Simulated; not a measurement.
The reference is Cu3N (space group Pm-3m, No. 221).

```xyz
4
Lattice="3.8269 0.0000 0.0000 0.0000 3.8269 0.0000 0.0000 0.0000 3.8269" Properties=species:S:1:pos:R:3 pbc="T T T"
Cu     1.9134     0.0000     0.0000
Cu     0.0000     1.9134     0.0000
Cu     0.0000     0.0000     1.9134
N      0.0000     0.0000     0.0000
```

Cartesian axes are those of the cell as printed.

Calculations: DFT with PBE, PAW potentials and a 420 eV plane-wave cutoff, no spin-orbit coupling.

Strains are applied to the cell and any free atomic positions relax.

One change was made to it. Results:

```json
[
 {"quantity": "smallest direct gap", "base": "0.75 eV", "after": "0.53 eV"},
 {"quantity": "electron mass", "base": "2.4 mₑ along z, 0.15 mₑ across (at M; equivalent valleys along x and y)", "after": "2.4 mₑ along y, 0.15 mₑ across (at M; equivalent valley along x)"},
 {"quantity": "band gap", "base": "0.22 eV", "after": "0.12 eV"}
]
```

Q: Which change produced these results?
A. tensor shear ε_xy = +0.67 %
B. tensor shear ε_xy = +2.00 %
C. tensor shear ε_xy = +1.33 %

A: B, tensor shear ε_xy = +2.00 %. For comparison, the smallest direct gap in the other runs: tensor shear ε_xy = +0.67 % gives 0.73 eV; tensor shear ε_xy = +1.33 % gives 0.63 eV.

Masses are band curvatures over ±0.01 Å⁻¹ around the edge. Whether these cells are dynamically stable was not tested. All final runs are without spin polarisation. The zero or small gap of Cu3N can change with the level of theory.
